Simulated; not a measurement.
A bare Be wire along [11-20], 7 atoms a period, off equilibrium:

```yaml
crystal:
  lattice:
    - [15.00000, 0.00000, 0.00000]
    - [0.00000, 15.00000, 0.00000]
    - [0.00000, 0.00000, 2.27000]
  atoms:
    - { symbol: Be, position: [0.36894, 0.50000, 0.50000] }
    - { symbol: Be, position: [0.45631, 0.38100, 0.50000] }
    - { symbol: Be, position: [0.45631, 0.61900, 0.50000] }
    - { symbol: Be, position: [0.50000, 0.50000, 0.00000] }
    - { symbol: Be, position: [0.58737, 0.38100, 0.00000] }
    - { symbol: Be, position: [0.58737, 0.61900, 0.00000] }
    - { symbol: Be, position: [0.63106, 0.50000, 0.50000] }
```

Calculation: PBE (plane waves to 420 eV, PAW). Mesh 1×1×28. No spin polarisation. One-dimensional cell, images about 11 Å apart. An idealised model, cut from the bulk lattice. Fermi–Dirac width 0.05 eV.

Task: What forces act on the atoms (eV/Å, in the order given)?

Result: 
| atom | Fx | Fy | Fz |
|---|---|---|---|
| Be1 | 0.708 | 0.000 | 0.000 |
| Be2 | 0.657 | 0.427 | 0.000 |
| Be3 | 0.657 | -0.427 | 0.000 |
| Be4 | -0.706 | 0.000 | 0.000 |
| Be5 | -0.481 | 0.211 | 0.000 |
| Be6 | -0.481 | -0.211 | 0.000 |
| Be7 | -0.354 | 0.000 | 0.000 |
